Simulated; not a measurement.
CaCd₂P₂ (P-3m1, No. 164, 5 atoms in the cell; start mp-9570) was calculated with PBEsol (PAW).

Settings: plane-wave cutoff 500 eV, 12×12×6 k mesh (along the axes of the cell as run), Fermi–Dirac smearing 0.05 eV, scalar-relativistic PAW data made under PBE.

Cell (relaxed at this level):

```xyz
5
Lattice="4.2465 0.0000 0.0000 -2.1232 3.6775 0.0000 0.0000 0.0000 6.9295" Properties=species:S:1:pos:R:3 pbc="T T T"
Ca     0.0000     0.0000     0.0000
Cd     0.0000     2.4517     4.4229
Cd     2.1232     1.2258     2.5066
P      2.1232     1.2258     5.2751
P      0.0000     2.4517     1.6545
```

Q: Predict the band gap.

A: 
* **band gap**: 0.88 eV (on the SCF k mesh)

Note: the relaxation could not lower the start's symmetry, so the cell can be a saddle point above a distorted one.

Spin–orbit coupling is not included.

Static lattice: no zero-point or thermal effects.

A start named mp-… is a Materials Project structure, which need not be a measured phase.

The program is a first-principles code.
